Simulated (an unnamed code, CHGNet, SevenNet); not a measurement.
# RhTe2 (P-3m1, No. 164, 3 atoms in the cell; start mp-228): properties by level of theory

```csv
level (code),lattice parameter a (Å),c axis length (Å)
CHGNet 0.3.0,?,5.614
SevenNet-0,?,6.190
LDA (unnamed code),?,5.249
PBE-D3(BJ) (unnamed code),?,?
```

Problem. Fill in the missing entries.

Solution. 
- CHGNet 0.3.0, lattice parameter a (Å): 3.990
- SevenNet-0, lattice parameter a (Å): 3.962
- LDA (unnamed code), lattice parameter a (Å): 3.886
- PBE-D3(BJ) (unnamed code), lattice parameter a (Å): 3.916
- PBE-D3(BJ) (unnamed code), c axis length (Å): 5.269

Caveats: the cell has another shape than the first-principles one, perhaps another minimum in the same group (SevenNet-0); the relaxation could not lower the start's symmetry, so the cell can be a saddle point above a distorted one (CHGNet 0.3.0, SevenNet-0, LDA, PBE-D3(BJ)). The unnamed code's density-functional and Hartree–Fock values are scalar-relativistic unless marked +SOC, with PAW data made under PBE.

Static lattice: no zero-point or thermal effects.

A start named mp-… is a Materials Project structure, which need not be a measured phase.
